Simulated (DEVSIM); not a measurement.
System: TiN/Al2O3/n-In0.53Ga0.47As capacitor, at 300 K.

```csv
layer (left to right),material,thickness (nm),Nd (cm⁻³)
1,Al2O3,9.20,-
2,In0.53Ga0.47As,2600,4.8e16
```

Metal gate on the left, work function 4.7 eV. Fixed charge at the semiconductor interface -5.6e11 cm⁻² (in units of +e); interface traps 8.1e10 cm⁻² eV⁻¹, uniform in energy, neutral level at 0.5 of the gap above the valence band.

This is a model device: material constants are rounded textbook-type values typed into the input, and sizes, dopings and lifetimes were drawn at random. Values at 300 K.

```csv
parameter,Al2O3,In0.53Ga0.47As
gap (eV),6.8,0.74
affinity (eV),1.35,4.51
permittivity,9,13.9
Nc (cm⁻³),-,2.1e17
Nv (cm⁻³),-,7.7e18
```

Simulated with DEVSIM: 1D Poisson equation in equilibrium, Boltzmann statistics, complete ionisation; no quantum confinement or tunnelling. Metal contacts follow the ideal Schottky-Mott rule: no Fermi-level pinning, no interface dipoles.

### Question
Tabulate band edges, carrier densities and field at -0.2 V on the gate.

### Answer
Energies count from the Fermi level of the right contact; mesh points crowd at the junctions.

| x (μm) | Ec (eV) | Ev (eV) | n (cm⁻³) | p (cm⁻³) | field (V/cm) |
|---|---|---|---|---|---|
| 0.000 | 3.550 | -3.250 | < 1e2 | < 1e2 | 12000 |
| 0.001230 | 3.551 | -3.248 | < 1e2 | < 1e2 | 12000 |
| 0.003426 | 3.554 | -3.246 | < 1e2 | < 1e2 | 12000 |
| 0.006432 | 3.558 | -3.242 | < 1e2 | < 1e2 | 12000 |
| 0.008731 | 3.560 | -3.240 | < 1e2 | < 1e2 | 12000 |
| 0.009782 | 0.397 | -0.343 | 4.5e10 | 1.3e13 | -65000 |
| 0.01184 | 0.384 | -0.356 | 7.4e10 | 8.1e12 | -63000 |
| 0.01853 | 0.343 | -0.397 | 3.6e11 | 1.7e12 | -59000 |
| 0.03091 | 0.275 | -0.465 | 5.1e12 | 1.2e11 | -51000 |
| 0.05789 | 0.159 | -0.581 | 4.5e14 | 1.3e9 | -35000 |
| 0.1167 | 0.051 | -0.689 | 2.9e16 | 2.1e7 | -6000 |
| 0.3081 | 0.038 | -0.702 | 4.8e16 | 1.2e7 | ≈ 0 |
| 0.6621 | 0.038 | -0.702 | 4.8e16 | 1.2e7 | ≈ 0 |
| 1.394 | 0.038 | -0.702 | 4.8e16 | 1.2e7 | ≈ 0 |
| 2.185 | 0.038 | -0.702 | 4.8e16 | 1.2e7 | ≈ 0 |
| 2.415 | 0.038 | -0.702 | 4.8e16 | 1.2e7 | ≈ 0 |
| 2.518 | 0.038 | -0.702 | 4.8e16 | 1.2e7 | ≈ 0 |
| 2.568 | 0.038 | -0.702 | 4.8e16 | 1.2e7 | ≈ 0 |
| 2.595 | 0.038 | -0.702 | 4.8e16 | 1.2e7 | ≈ 0 |
| 2.603 | 0.038 | -0.702 | 4.8e16 | 1.2e7 | ≈ 0 |
| 2.607 | 0.038 | -0.702 | 4.8e16 | 1.2e7 | ≈ 0 |
| 2.609 | 0.038 | -0.702 | 4.8e16 | 1.2e7 | ≈ 0 |
